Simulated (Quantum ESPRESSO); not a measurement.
**Equation of state of hcp Be (space group 194): energy against volume (Quantum ESPRESSO, LDA)**

```yaml
crystal:
  lattice:
    - [2.20093, 0.00000, 0.00000]
    - [-1.10047, 1.90606, 0.00000]
    - [0.00000, 0.00000, 3.44076]
  atoms:
    - { symbol: Be, position: [0.66667, 0.33333, 0.75000] }
    - { symbol: Be, position: [0.33333, 0.66667, 0.25000] }
```

Method of the run: LDA (PZ), GBRV 1.5 ultrasoft (LDA) pseudopotentials (plane waves; Quantum ESPRESSO 7.5). Settings: ecutwfc = 52 Ry; ecutrho = 260 Ry; occupations = smearing; smearing = fd; degauss = 0.0036749 Ry; potentials = {Be: be_lda_v1.4.uspp.F.UPF}; K_POINTS = automatic 30 30 17 0 0 0; conv_thr = 1e-10 Ry; mixing_beta = 0.4. The cell above is the first row's. The rows scale it uniformly. In all rows fractional positions and the k mesh are held. E is the free energy at the stated smearing, counted from the lowest row.

```csv
V (Å^3/atom),E (meV/atom)
7.217,?
7.374,2.06
7.531,0.00
7.688,0.66
7.845,3.84
8.002,9.28
8.159,16.82
8.315,26.28
8.472,37.50
```

Fit E of the 8 rows that show it with the third-order Birch-Murnaghan form, a cubic in V^(-2/3). With u = V^(-2/3) - 0.252, the rows have u = 0.011956, 0.008274, 0.004719, 0.001282, -0.002042, -0.005259, -0.008354, -0.011374. Least squares gives E = 5.650 - 1558.98·u + 107278·u² - 167493·u³. Residuals (row less fit): 0.000, 0.000, -0.005, 0.013, -0.002, -0.020, 0.022, -0.007; standard error 0.017 (degrees of freedom: 4). Its minimum lies at u = 0.007394, so V0 = (0.259394)^(-3/2) = 7.569. There d²E/du² = 207100 and d³E/du³ = -1005000, so B0 = (4/9) × 7.569^(-7/3) × 207100 × 0.160218 = 131 GPa (the last factor turns the table's units into GPa), and B0' = 4 + (2/3) × 0.259394 × (-1005000)/207100 = 3.2. The program's pressures in the fitted runs (not shown) pass through zero at V = 7.57, 0.02 % from this V0.

Task: What does the fit predict for E at V = 7.217, and how far is the calculated value from it?

Result: u = 0.015770, so E = 5.650 - 1558.98 × 0.015770 + 107278 × 0.015770² - 167493 × 0.015770³ = 7.087 meV/atom. The calculation gives 7.11 meV/atom, 0.023 meV/atom above the prediction (0.1 % of the range of E in the table). The row lies outside the fitted rows, so this is an extrapolation. From the scatter of the fitted rows alone, a prediction at this place has a standard error of 0.049 meV/atom, so the miss is 0.5 times that.

Carrying the step between the two nearest rows on in a straight line would have given 4.12, off by 2.99; series whose last step already gives the withheld value aren't shown. The scan was laid around a cell of about the measured size, scaled by a guess for this functional; axis ratios and inner coordinates come from that cell. The runs keep the symmetry of the cell, so they don't test it for distortions. The shape of the cell and the inner coordinates aren't relaxed, so V0 and B0 belong to this uniform scaling; a relaxed crystal lies no higher in energy and is usually softer. Cutoffs and mesh are single choices, not tested for convergence of this quantity. Series with a scatter that would blur these digits, or in which a gap closes, are not shown. Nor are scans whose minimum lies at an end fitted in this form.
